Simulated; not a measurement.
Seebeck coefficient (μV/K, mean over directions) of p-type Rb2S (Fm-3m) against carrier density, the program with PBEsol, rigid bands. Computed gap 2.00 eV; densities at which minority carriers matter at this gap, or further valleys turn the trend, are left out. Conductivity mass 4.1 mₑ (harmonic mean over directions), N_v = 1.7e21 cm⁻³ at 300 K.

```tsv
hole density	300 K	500 K
1e16 cm⁻³	[?]	1250
1e17 cm⁻³	1011	1052
1e18 cm⁻³	[?]	853
3e18 cm⁻³	718	759
1e19 cm⁻³	614	655
3e19 cm⁻³	519	560
1e20 cm⁻³	416	456
3e20 cm⁻³	[?]	362
1e21 cm⁻³	218	258
```

Q: Complete the blanks.

A: 
- 1e16 cm⁻³, 300 K: 1209
- 1e18 cm⁻³, 300 K: 813
- 3e20 cm⁻³, 300 K: 321

Rigid bands with a gap fixed in temperature, one relaxation time for all states, no polarons or phonon drag, and whether or not such doping can be reached. Spin-orbit coupling is left out; where it splits the top of the valence band, N_v and the p-type Seebeck coefficient come out somewhat high without it.

Formula and space group known from diffraction (Crystallography Open Database), not checked to be the room-temperature form: Rb2S (Fm-3m).
